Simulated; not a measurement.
A self-consistent single point of Cr3Os (Pm-3m, 4 atoms in the cell) with the unnamed code

Method of the run: PBE (plane waves, PAW; the unnamed code).

This input was run:

Unnamed-code input:
```yaml
# Cr3Os
crystal:
  lattice:
    - [3.57741800, 0.00000000, 0.00000000]
    - [0.00000000, 3.57741800, 0.00000000]
    - [0.00000000, 0.00000000, 3.57741800]
  atoms:
    - { symbol: Cr, position: [0.00000000, 0.50000000, 0.50000000], spin: 3.0 }
    - { symbol: Cr, position: [0.50000000, 0.50000000, 0.00000000], spin: 3.0 }
    - { symbol: Cr, position: [0.50000000, 0.00000000, 0.50000000], spin: 3.0 }
    - { symbol: Os, position: [0.00000000, 0.00000000, 0.00000000] }
basis:
  ecutwfc: 420.0
kpoints:
  mp_grid:
    grid: [6, 6, 6]
hamiltonian:
  xc: pbe
  pseudopotentials:
    kind: paw
magnetization:
  spin_polarized: true
scf:
  occupations:
    method: cold
    width: 0.1
output:
  forces: true
  eigenvalues: true
  stress: true
```

Log, with long lists cut:

```
WARN dft: RAYON_NUM_THREADS=1 ignored (pool sized by the plan → 1); use --threads N
Pseudopotentials: kind: paw
Pseudopotential: Cr, paw, valence charge 14
Pseudopotential: Os, paw, valence charge 16
Crystal: 4 atoms, lattice volume = 45.784 Å³
Basis set: ecut = 420 eV, 895 PW (Γ), exchange–correlation on 48×48×48 points (8 copies of the dense FFT grid, shifted against one another)
Bands: 41, of which v1, the nominal top of the filled ones, is band 29 counted from 1 (28 counted from 0)
Symmetry: 48 space group operations
Space group: Pm-3m (ITA 221), of the structure as read, at distance tolerance 3.6e-5 Å
Magnetic group: BNS 221.92 (UNI 1594), of the structure as read, at distance tolerance 3.6e-5 Å
k-points: 20 of 216
Initial density: superposition of atomic densities (chi_scale 0.1, normalization cell, long waves kept (reshape's long-wave potential 0.00 eV rms))
Starting moments: Σ|m| = 9 μB on 3 of 4 sites
Initial wavefunctions: pseudopotential atomic-orbital guess
Eigensolver: davidson
Functional: x = pbe(κ = 0.804, μ = 0.2195149727645171), c = pbe(β = 0.06672455060314922)
SCF iter   1: F=—  HF=-21524.667982 eV  |F-HF|=—  |Δ(HF+E_count)|=         —  Δρ=2.63e-1 (↑2.63e-1 ↓1.24e-1)  dr2=1.22e1  dr2_m=1.45e1  M=1.113 μB ∫|m|=1.193 μB  β_m=0.30  ethr=3.10e-3  ⟨swp⟩=4.5  Hψ=5005  notcnv=0
Mixer restart at iter 1: flushing history
all-band conjugate gradients solve this SCF's bands
preconditioner: auto → Kerker (q_TF=auto, 2.838 Å⁻¹)
spin=Collinear: Kerker preconditioning applied to the charge; magnetization (m = ρ↑ − ρ↓) channel mixes plain (no charge-response kernel on spin).
SCF iter   2: F=—  HF=-21519.195322 eV  |F-HF|=—  |Δ(HF+E_count)|=    5.47e0  Δρ=1.68e-1 (↑1.68e-1 ↓1.04e-1)  dr2=3.61e0  dr2_m=7.25e0  M=0.979 μB ∫|m|=1.090 μB  β_m=0.58  ethr=3.10e-3  ⟨swp⟩=2.0  Hψ=3089  notcnv=0  defer=91
SCF iter   3: F=—  HF=-21516.632851 eV  |F-HF|=—  |Δ(HF+E_count)|=    2.56e0  Δρ=4.13e-2 (↑4.13e-2 ↓2.77e-2)  dr2=1.82e-1  dr2_m=4.71e-1  M=0.300 μB ∫|m|=0.393 μB  β_m=0.64  ethr=3.10e-3  ⟨swp⟩=2.2  Hψ=2862  notcnv=0  defer=91
SCF iter   4: F=—  HF=-21516.576851 eV  |F-HF|=—  |Δ(HF+E_count)|=   5.60e-2  Δρ=8.97e-3 (↑2.29e-3 ↓8.97e-3)  dr2=4.10e-2  dr2_m=8.90e-3  M=0.029 μB ∫|m|=0.088 μB  β_m=0.82  ethr=3.14e-4  ⟨swp⟩=2.3  Hψ=2883  notcnv=0  defer=101
SCF iter   5: F=—  HF=-21516.573610 eV  |F-HF|=—  |Δ(HF+E_count)|=   3.24e-3  Δρ=2.20e-3 (↑2.20e-3 ↓1.07e-3)  dr2=2.50e-3  dr2_m=6.33e-4  M=-0.012 μB ∫|m|=0.013 μB  β_m=0.85  ethr=7.08e-5  ⟨swp⟩=2.0  Hψ=2238  notcnv=0  defer=104
SCF iter   6: F=—  HF=-21516.573709 eV  |F-HF|=—  |Δ(HF+E_count)|=   9.97e-5  Δρ=9.98e-4 (↑9.98e-4 ↓7.51e-4)  dr2=1.35e-3  dr2_m=1.14e-5  M=-0.001 μB ∫|m|=0.006 μB  β_m=0.92  ethr=4.32e-6  ⟨swp⟩=2.0  Hψ=2719  notcnv=0  defer=104
SCF iter   7: F=—  HF=-21516.573828 eV  |F-HF|=—  |Δ(HF+E_count)|=   1.19e-4  Δρ=1.61e-4 (↑1.61e-4 ↓1.04e-4)  dr2=1.14e-5  dr2_m=5.27e-6  M=-0.000 μB ∫|m|=0.003 μB  β_m=0.96  ethr=2.33e-6  ⟨swp⟩=2.0  Hψ=1918  notcnv=0  defer=104
SCF iter   8: F=—  HF=-21516.573846 eV  |F-HF|=—  |Δ(HF+E_count)|=   1.77e-5  Δρ=3.59e-5 (↑3.59e-5 ↓2.87e-5)  dr2=5.46e-7  dr2_m=3.39e-7  M=-0.000 μB ∫|m|=0.001 μB  β_m=0.98  ethr=1.96e-8  ⟨swp⟩=2.0  Hψ=2138  notcnv=0  defer=104
SCF iter   9: F=—  HF=-21516.563670 eV  |F-HF|=—  |Δ(HF+E_count)|=         —  Δρ=5.65e-4 (↑5.61e-4 ↓5.65e-4)  dr2=7.51e-4  dr2_m=4.33e-9  M=-0.000 μB ∫|m|=0.000 μB  β_m=0.98  ethr=9.41e-10  ⟨swp⟩=2.1  Hψ=2264  notcnv=0  defer=104
Mixer restart at iter 9: flushing history
iteration 9: the input's own smearing fills from here on; a Gaussian of 0.1 eV has filled iterations ahead of it
SCF iter  10: F=—  HF=-21516.563849 eV  |F-HF|=—  |Δ(HF+E_count)|=   1.79e-4  S|Δr|=    0.00e0  Δρ=1.01e-3 (↑1.01e-3 ↓1.00e-3)  dr2=2.71e-3  dr2_m=6.05e-10  M=0.000 μB ∫|m|=0.000 μB  β_m=0.46  ethr=9.41e-10  ⟨swp⟩=3.7  Hψ=3875  notcnv=0  defer=104  recentre
SCF iter  11: F=—  HF=-21516.563601 eV  |F-HF|=—  |Δ(HF+E_count)|=   2.48e-4  S|Δr|=    0.00e0  Δρ=3.18e-4 (↑3.16e-4 ↓3.18e-4)  dr2=2.40e-4  dr2_m=1.70e-9  M=-0.000 μB ∫|m|=0.000 μB  β_m=0.57  ethr=9.41e-10  ⟨swp⟩=4.2  Hψ=3856  notcnv=0  defer=104
SCF iter  12: F=—  HF=-21516.563575 eV  |F-HF|=—  |Δ(HF+E_count)|=   2.69e-5  S|Δr|=    0.00e0  Δρ=4.23e-5 (↑4.23e-5 ↓4.23e-5)  dr2=1.15e-6  dr2_m=2.93e-10  M=0.000 μB ∫|m|=0.000 μB  β_m=0.67  ethr=9.41e-10  ⟨swp⟩=3.0  Hψ=3143  notcnv=0  defer=104
SCF iter  13: F=—  HF=-21516.563575 eV  |F-HF|=—  |Δ(HF+E_count)|=   5.85e-8  S|Δr|=    0.00e0  Δρ=8.78e-6 (↑8.31e-6 ↓8.78e-6)  dr2=1.24e-7  dr2_m=5.78e-11  M=0.000 μB ∫|m|=0.000 μB  β_m=0.83  ethr=9.41e-10  ⟨swp⟩=2.3  Hψ=2139  notcnv=0  defer=104
SCF iter  14: F=-21516.563575 eV  HF=-21516.563575 eV  |F-HF|=5.91e-9  |Δ(HF+E_count)|=   9.84e-9  S|Δr|=    0.00e0  Δρ=1.86e-6 (↑1.62e-6 ↓1.86e-6)  dr2=6.97e-9  dr2_m=8.54e-12  M=0.000 μB ∫|m|=0.000 μB  ethr=1.72e-10  ⟨swp⟩=8.3  Hψ=5298  notcnv=0
SCF 1 converged in 14 iterations: F = -21516.563575 eV  dr2 = 6.97e-9
WARN: the starting moments were not kept: the SCF closed with an absolute magnetisation of 6.6e-6 μB, where they sum to 9 μB in size (3 sites) …
Stability not checked (fill_not_monotonic)
SCF converged after 14 iterations
Magnetization: 0.0000 μB (29.0000 up, 29.0000 down)
Absolute magnetization: 0.0000 μB (∫|ρ↑−ρ↓|, with the PAW one-centre terms)
Spin contamination: 0.0000 ħ² per cell (⟨S²⟩ above its minimum at these occupations)
Per-site moments (μB) at R_I (Å): [(1.345844205544402e-6, 1.0434668173622617), (1.3458442057037514e-6, 1.0434668173622617), (1.3458442057446799e-6, 1.0434668173622617), (-2.051542494368495e-6, 1.0434668173622617)]
Free energy (F): -21516.563575 eV
Harris-Foulkes:  -21516.563575 eV  (|F-HF|=5.91e-9)
Internal energy: -21516.574033 eV  (E = F + TS)
E sigma→0 (E₀):  -21516.567061 eV
Entropy (-TS):   0.010458 eV (2.615 meV/atom)
Fermi energy:    22.601357 eV
--- Per-component energies (eV) ---
  E_band       = -404.411923
  E_kinetic    = 1602.726817
  E_local      = -4098.958640  (includes V_loc(G=0)·N_el)
  E_nonlocal   = 237.875844
  E_hartree    = 1805.203952
  E_xc         = -690.814789
  E_vxc        = -825.542201  (∫ρ·V_xc dr)
  E_paw        = -12598.768218  (= ΣΔE_a)
  E_vpaw       = -930.919638  (= ΣTr[D̂ρ^β])
  E_aug_tail   = 0.001044  (compensation charges beyond the density's cutoff)
  E_ewald      = -7773.840043
  E_smearing   = 0.010458  (= −TS)
  E_closure    = 0.000000  (closes the sum)
  Σ components = -21516.563575   (vs F -21516.563575, Δ=0.00e0)
--- Forces (eV/Å), atoms counted from 1 ---
  atom   1  Cr     0.00000000    -0.00000000     0.00000000
   [... zero for the other atoms too ...]
  max |Σ_I F_I| component: 1.26e-28 eV/Å
--- Stress (GPa, compression-positive) ---
       30.376531      -0.000000       0.000000
       -0.000000      30.376531       0.000000
        0.000000       0.000000      30.376531
  P = ⅓ Tr σ = 30.3765 GPa (303.765 kbar)
  The stress holds the Pulay correction. Without it, at fixed plane waves, as pw.x and ABINIT print it: P = 30.2704 GPa
--- Band table (eV; the first three rows and the last of 40) ---
  k-point 0 ↑: bands = ["-63.3916", "-48.8839", "-48.6812", "-48.6812", "-22.9651", "-22.9651", "-22.9651", "-20.4033", "-20.4033", "-20.4033", "-20.1034", "-20.1034", "-20.1034", "-19.8010", "-19.8010", "-19.8010", "13.6989", "16.3844", "16.3844", [...]
  k-point 1 ↑: bands = ["-63.3913", "-48.8722", "-48.6933", "-48.6810", "-22.9552", "-22.9552", "-22.9531", "-20.3906", "-20.3906", "-20.3813", "-20.1110", "-20.1110", "-20.1079", "-19.8547", "-19.8206", "-19.8206", "14.1174", "16.6338", "16.6954", [...]
  k-point 2 ↑: bands = ["-63.3909", "-48.8421", "-48.7242", "-48.6805", "-22.9351", "-22.9351", "-22.9285", "-20.3655", "-20.3655", "-20.3135", "-20.1207", "-20.1207", "-20.1168", "-19.9864", "-19.8651", "-19.8651", "15.1918", "17.2138", "17.3612", [...]
  k-point 19 ↓: bands = ["-63.3893", "-48.7476", "-48.7476", "-48.7476", "-23.0301", "-23.0301", "-23.0301", "-20.6467", "-20.3175", "-20.3175", "-20.3175", "-19.8869", "-19.8869", "-19.8869", "-19.8070", "-19.8070", "16.9832", "16.9832", "16.9832", [...]
```

The run converged in 14 iterations.

The starting cell was generated: these elements placed on a structure prototype, without a prior relaxation; it need not be a known phase or ordering of this composition. Its lattice was rescaled by a random factor within 2.5 % of one. Spin-orbit coupling is off. The starting moments vanished: the run ended non-magnetic, which need not be the lowest state. The program warned that a starting moment was not kept. With a pressure of about 30 GPa the cell is away from its equilibrium volume at this level. The unnamed code's pressure includes its estimate of the finite-basis (Pulay) stress.
